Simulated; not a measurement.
Effect of holes 2.0×10^22 cm⁻³ on hypothetical CdI2 type HfO2

The parent structure is HfO$_{2}$ in the CdI2 type structure (space group P-3m1, No. 164; a = 3.2267 Å, c = 4.5570 Å; a hypothetical phase, not in the database extracts checked; layered, stacked along the Cartesian z axis).

It is then changed as follows: hole doping at 2.0×10^22 cm⁻³ (0.822 per cell), with a uniform compensating background at fixed cell and a 300 K Fermi–Dirac width.

All numbers come from r2SCAN+rVV10 (PAW; 500 eV plane waves; no spin polarisation, no spin-orbit coupling), earlier PAW set. k-mesh 21×21×13 (Γ-centred); smearing 0.0259 eV (Fermi–Dirac).

Gap between the host's bands: 5.70 eV (base 4.92 eV)
Gap character: indirect, K–Γ (71 % along) → M (base indirect, K–Γ (71 % along) → K)
Fermi level relative to the doped band's edge (positive inside the band; to 0.05 eV): +0.25 eV

Final structure:

```
HfO2
1.0
    3.22671     0.00000     0.00000
   -1.61335     2.79441     0.00000
    0.00000     0.00000     4.55695
Hf O
1 2
Direct
  0.00000   0.00000   0.00000
  0.33333   0.66667   0.21348
  0.66667   0.33333   0.78652
```
Cell charge +0.821778.

Carriers are added with a uniform compensating background; total energy and stress of such cells depend on the potential's zero and are not compared; many-body gap narrowing is missing at this level. With Hf present, leaving out spin-orbit coupling can change the band edges. Holes in oxygen 2p bands can spin-polarise, which would shift the bands and the Fermi level; no magnetic state was tried. Whether these cells are dynamically stable was not tested.
